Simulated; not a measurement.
Run on CsVN2 (Fd-3m, 8 atoms in the cell): zone-centre phonon calculation.

Level of theory: LDA (PW92), default PAW files made with PBE (plane waves).

```yaml
crystal:
  lattice:
    - [0.00000, 4.19280, 4.19280]
    - [4.19280, 0.00000, 4.19280]
    - [4.19280, 4.19280, 0.00000]
  atoms:
    - { symbol: Cs, position: [0.25000, 0.25000, 0.25000] }
    - { symbol: Cs, position: [0.00000, 0.00000, 0.00000] }
    - { symbol: V, position: [0.75000, 0.75000, 0.75000] }
    - { symbol: V, position: [0.50000, 0.50000, 0.50000] }
    - { symbol: N, position: [0.62500, 0.62500, 0.62500] }
    - { symbol: N, position: [0.12500, 0.62500, 0.62500] }
    - { symbol: N, position: [0.62500, 0.62500, 0.12500] }
    - { symbol: N, position: [0.62500, 0.12500, 0.62500] }
```

Reference input (self-consistent single point, DFT, LDA (PW92), plane waves, default PAW files made with PBE): basis.ecutwfc = 420 eV; kpoints.mp_grid.grid = 5 5 5; hamiltonian.xc = lda; hamiltonian.pseudopotentials = {kind: paw} (the program's default PAW files); scf.occupations.method = fixed. This run's input differs from it in these lines:

```diff
@@ -24,6 +24,7 @@
   occupations: { method: fixed }
-output:
-  forces: true
-  eigenvalues: true
-  stress: true
+  convergence: { dr2_threshold: 1.0e-03 eV }
+phonons:
+  method: dfpt
+  dielectric: true
+  rigid_motions: translations
```

Output (repeated stretches shortened):

```
SCF iter   1: F=—  HF=-18233.073534 eV  |F-HF|=—  |Δ(HF+E_count)|=         —  Δρ=9.40e-3  dr2=1.41e-1  ethr=1.77e-3  ⟨swp⟩=4.7  Hψ=5477  notcnv=0  defer=226
all-band conjugate gradients solve this SCF's bands
preconditioner: auto → Resta (q_TF=auto, 2.374 Å⁻¹)
SCF iter   2: F=—  HF=-18233.051941 eV  |F-HF|=—  |Δ(HF+E_count)|=   2.16e-2  Δρ=7.92e-3  dr2=9.39e-2  ethr=2.20e-4  ⟨swp⟩=2.2  Hψ=2760  notcnv=0  defer=234
   [... lines left out ...]
SCF iter   5: F=—  HF=-18233.038901 eV  |F-HF|=—  |Δ(HF+E_count)|=   9.62e-4  Δρ=6.69e-4  dr2=7.62e-4  ethr=9.54e-6  ⟨swp⟩=2.2  Hψ=1820  notcnv=0  defer=234
SCF iter   6: F=-18233.038802 eV  HF=-18233.038805 eV  |F-HF|=2.64e-6  |Δ(HF+E_count)|=   9.62e-5  Δρ=5.05e-5  dr2=4.55e-6  ethr=1.19e-6  ⟨swp⟩=17.7  Hψ=15303  notcnv=0
solved again in the potential of the output density, the published upper band edge moves by more than its bar of 0.00490 eV — the edges read 7.793 and 8.283 eV …
SCF 1 converged in 6 iterations: F = -18233.038802 eV  dr2 = 4.55e-6
the response reads at least the filled bands of the reference SCF and the lowest empty band at each k-point, and that SCF's band table does not vouch for those …
DFPT response loops at Γ: preconditioner auto → Resta (q_TF=auto, 2.374 Å⁻¹)  ε∞=11.1 (no band partly filled) …
── the response to a field inside a basis, on 8×8×8 k-points: an SCF that follows is theirs, and a resumed run solves both again ──
Crystal: 8 atoms, lattice volume = 147.415 Å³
Bands: 33, of which v1, the nominal top of the filled ones, is band 32 counted from 1 (31 counted from 0)
   [... lines left out ...]
WARN: field response: ε∞ stands inside a basis, on 8×8×8 points …
Free energy (F): -18233.038802 eV
Fermi energy:    7.793308 eV
   [... lines left out ...]
         67.20      2             4.4533
         69.59      1             0.0668
         80.23      3             0.0000
   [... 8 lines left out ...]
  optical modes at Γ + LO–TO along q̂ = [0.0000, 0.0000, 1.0000]:
      ω (cm⁻¹)  modes    IR ((D/Å)²/amu)
         67.20      2             4.4533
         69.59      1             0.0668
         80.23      3             0.0000
   [... 8 lines left out ...]
```

The run solved two SCFs, which took 12 iterations together.

Summary of the result:
| Quantity | Value |
|---|---|
| Free energy E − TS (on the zero of these files) | -18233.0388 eV |
| Top of the valence band (on the code's own zero) | 7.79 eV |
| Gap on the k-point mesh | 0.49 eV |
| Zone-centre frequencies (cm⁻¹; negative means imaginary) | 0, 0, 0, 67, 67, 67, 80, 80, 80, 150, 150, 150, 329, 329, 329, 367, 367, 398, 398, 398, 455, 455, 455, 966 |
| ε∞ from the field response on 8×8×8 k-points (not the 5×5×5 of the SCF), which may be far from converged in small-gap cells (xx, yy, zz) | 17.1, 17.1, 17.1 |
| Born charges on the same 8×8×8 k-points (mean of the diagonal, e) | Cs 1.39, Cs 1.39, V 10.63, V 10.63, N -6.01, N -6.01, N -6.01, N -6.01 |

The starting cell comes from a database of computed structures (which also holds hypothetical and non-ambient phases and stackings), without a prior relaxation at this level. Its lattice was rescaled by up to half a per cent. The frequencies listed for the zone centre hold no LO-TO term.

Cost on one core of a shared machine: roughly 4 min.

Keys are those of the program.
